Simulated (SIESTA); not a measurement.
**SIESTA run on GaSb (F-43m, 2 atoms in the cell): self-consistent single point**

Method of the run: GGA PBE, numerical atomic orbitals DZP, PseudoDojo PBE standard norm-conserving potentials (rewritten from UPF to PSML) (SIESTA).

Input as run:

```
# files in the folder: Ga.psml Sb.psml (PseudoDojo PBE standard)
SystemName  GaSb
SystemLabel siesta

NumberOfAtoms                2
NumberOfSpecies              2
%block ChemicalSpeciesLabel
  1 31 Ga
  2 51 Sb
%endblock ChemicalSpeciesLabel
LatticeConstant              1.0 Bohr
%block LatticeVectors
     0.000000000    5.937415549    5.937415549
     5.937415549    0.000000000    5.937415549
     5.937415549    5.937415549    0.000000000
%endblock LatticeVectors
AtomicCoordinatesFormat      Bohr
%block AtomicCoordinatesAndAtomicSpecies
     0.000000000    0.000000000    0.000000000  1
     8.906123323    8.906123323    8.906123323  2
%endblock AtomicCoordinatesAndAtomicSpecies

XC.functional                GGA
XC.authors                   PBE
PAO.BasisSize                DZP
PAO.EnergyShift              0.005 Ry
MeshCutoff                   350 Ry
%block kgrid.MonkhorstPack
    9   0   0  0.0
    0   9   0  0.0
    0   0   9  0.0
%endblock kgrid.MonkhorstPack
OccupationFunction           MP
OccupationMPOrder            0
ElectronicTemperature        1160.45 K

MaxSCFIterations             150
SCF.Mixer.Method             Pulay
SCF.Mixer.Weight             0.1
SCF.Mixer.History            6
SCF.DM.Tolerance             1.0E-05
Diag.ParallelOverK           true
WriteForces                  true
```

Log, with long lists cut:

```
reinit: Reading from file input.fdf

reinit: System Name: GaSb
reinit: System Label: siesta

coor:   Atomic-coordinates input format  =     Cartesian coordinates
coor:                                            (in Bohr units)

siesta: Atomic coordinates (Bohr) and species
siesta:      0.00000   0.00000   0.00000  1        1
siesta:      8.90612   8.90612   8.90612  2        2

siesta: System type = bulk

initatomlists: Number of atoms, orbitals, and projectors:      2    36    50

siesta: ******************** Simulation parameters ****************************
redata: Spin configuration                          = none
redata: Time-Reversal Symmetry                      = T
redata: Number of Atomic Species                    =        2
redata: Mesh Cutoff                                 =   350.0000 Ry
redata: Net charge of the system                    =     0.0000 |e|
redata: Min. number of SCF Iter                     =        0
redata: Max. number of SCF Iter                     =      150
redata: SCF convergence failure will abort job
redata: SCF mix quantity                            = Hamiltonian
redata: Mix DM or H after convergence               =   F
redata: Recompute H after scf cycle                 =   F
redata: Mix DM in first SCF step                    =   T
redata: No kicks to SCF
redata: DM Mixing Weight for Kicks                  =     0.5000
redata: Require Harris convergence for SCF          =   F
redata: Harris energy tolerance for SCF             =     0.000100 eV
redata: Require DM convergence for SCF              =   T
redata: DM tolerance for SCF                        =     0.000010
redata: Require EDM convergence for SCF             =   F
redata: EDM tolerance for SCF                       =     0.001000 eV
redata: Require H convergence for SCF               =   T
redata: Hamiltonian tolerance for SCF               =     0.001000 eV
redata: Require (free) Energy convergence for SCF   =   F
redata: (free) Energy tolerance for SCF             =     0.000100 eV
redata: Using DFT-D3 dispersion                     =   F
redata: Using Saved Data (generic)                  =   F
redata: Method of Calculation                       = Diagonalization
redata: Electronic Temperature                      =  1160.4500 K
redata: Number of TDED substeps                     =        3
redata: Dynamics option                             = Single-point calculation
redata: Save all siesta data in one NC              =   F
redata: ***********************************************************************

%block SCF.Mixers
  Pulay
%endblock SCF.Mixers

%block SCF.Mixer.Pulay
  # Mixing method
  method pulay
  variant stable

  # Mixing options
  weight 0.1000
  weight.linear 0.1000
  history 6
%endblock SCF.Mixer.Pulay

DM_history_depth set to one: no extrapolation allowed by default for geometry relaxation
Size of DM history Fstack: 1
Total number of electrons:    28.000000
Total ionic charge:    28.000000

* ProcessorY, Blocksize:    1  37

* Orbital distribution balance (max,min):    36    36

 Kpoints in:          405 . Kpoints trimmed:          365

siesta: k-grid: Number of k-points = 365
siesta: k-points from Monkhorst-Pack grid
siesta: k-cutoff (effective) =    19.995 Ang
siesta: k-point supercell and displacements
siesta: k-grid:     9     0     0      0.000
siesta: k-grid:     0     9     0      0.000
siesta: k-grid:     0     0     9      0.000

diag: Algorithm                                     = D&C
diag: Parallel over k                               =   F
diag: Use parallel 2D distribution                  =   F
diag: Parallel block-size                           = 37
diag: Parallel distribution                         =     1 x     1
diag: Used triangular part                          = Lower
diag: Absolute tolerance                            =  0.100E-15
diag: Orthogonalization factor                      =  0.100E-05
diag: Memory factor                                 =  1.0000

superc: Internal auxiliary supercell:     7 x     7 x     7  =     343
superc: Number of atoms, orbitals, and projectors:    686  12348  17150

                        Single-point calculation

superc: Internal auxiliary supercell:     7 x     7 x     7  =     343
superc: Number of atoms, orbitals, and projectors:    686  12348  17150

outcell: Unit cell vectors (Ang):
        0.000000    3.141945    3.141945
        3.141945    0.000000    3.141945
        3.141945    3.141945    0.000000

outcell: Cell vector modules (Ang)   :    4.443381    4.443381    4.443381
outcell: Cell angles (23,13,12) (deg):     60.0000     60.0000     60.0000
outcell: Cell volume (Ang**3)        :     62.0334
new_DM -- step:     1
Initializing Density Matrix...

Attempting to read DM from file... Failed...
DM filled with atomic data:

InitMesh: MESH = 48 x 48 x 48 = 110592
InitMesh: Mesh cutoff (required, used) =   350.000   483.781 Ry

stepf: Methfessel-Paxton step function
       Using Hermite-Gauss polynomials of order  0

        iscf     Eharris(eV)        E_KS(eV)     FreeEng(eV)     dDmax    Ef(eV) dHmax(eV)
   scf:    1    -4554.029413    -4554.417267    -4554.417488  1.131839 -4.127036  2.275960
   scf:    2    -4554.456174    -4554.436998    -4554.437219  0.017791 -4.141249  1.930501
   scf:    3    -4554.521283    -4554.487406    -4554.487633  0.096200 -4.226028  0.316453
   scf:    4    -4554.490837    -4554.489577    -4554.489801  0.021294 -4.239146  0.050707
   scf:    5    -4554.489146    -4554.489413    -4554.489636  0.009542 -4.224820  0.117561
   scf:    6    -4554.489833    -4554.489643    -4554.489866  0.005860 -4.214420  0.006555
   scf:    7    -4554.489642    -4554.489643    -4554.489866  0.000809 -4.216600  0.008602
   scf:    8    -4554.489645    -4554.489644    -4554.489867  0.000607 -4.215305  0.000431
   scf:    9    -4554.489644    -4554.489644    -4554.489867  0.000022 -4.215248  0.000042
   scf:   10    -4554.489644    -4554.489644    -4554.489867  0.000002 -4.215253  0.000001

SCF Convergence by DM+H criterion
max |DM_out - DM_in|         :     0.0000021701
max |H_out - H_in|      (eV) :     0.0000014801
SCF cycle converged after 10 iterations

Using DM_out to compute the final energy and forces

siesta: E_KS(eV) =            -4554.4896

siesta: E_KS - E_eggbox =     -4554.4896

siesta: Atomic forces (eV/Ang):
     1   -0.000096   -0.000096   -0.000096
     2    0.000097    0.000097    0.000097
   Tot    0.000000    0.000000    0.000000
   Max    0.000097
   Res    0.000097    sqrt( Sum f_i^2 / 3N )
   Max    0.000097    constrained

Stress tensor Voigt[x,y,z,yz,xz,xy] (kbar):        9.19        9.19        9.19       -0.25       -0.25       -0.25
(Free)E + p*V (eV/cell)    -4554.8457
Target enthalpy (eV/cell)    -4554.4899

siesta: Program's energy decomposition (eV):
siesta: Ebs     =      -594.789343
siesta: Eions   =      4465.245661
siesta: Ena     =       281.407049
siesta: Ekin    =      3148.088399
siesta: Enl     =     -2337.936968
siesta: Eso     =         0.000000
siesta: Edftu   =         0.000000
siesta: DEna    =         4.767567
siesta: DUscf   =         0.296381
siesta: DUext   =         0.000000
siesta: Ex      =     -1120.919416
siesta: Ec      =       -64.946996
siesta: Exc     =     -1185.866411
siesta: Eharris =     -4554.489644
siesta: Etot    =     -4554.489644
siesta: FreeEng =     -4554.489867

siesta: Stress tensor (static) (eV/Ang**3):
siesta:     0.005736   -0.000155   -0.000155
siesta:    -0.000155    0.005736   -0.000155
siesta:    -0.000155   -0.000155    0.005736

siesta: Cell volume =         62.033421 Ang**3

siesta: Pressure (static):
siesta:                Solid            Molecule  Units
siesta:          -0.00006247         -0.00006255  Ry/Bohr**3
siesta:          -0.00573590         -0.00574324  eV/Ang**3
siesta:          -9.18992147         -9.20168615  kBar
```

The run converged in 10 iterations.

The starting cell comes from a database of computed structures (which also holds hypothetical and non-ambient phases and stackings), without a prior relaxation at this level. Its lattice was rescaled by a random factor within 2.5 % of one. Values carry the incompleteness of an atom-centred basis. The run gives no clean gap (levels at the Fermi energy touch, overlap or are partly filled at this smearing), which alone does not show that the compound is a metal.

Cost on one core of a shared machine: roughly 50 s.
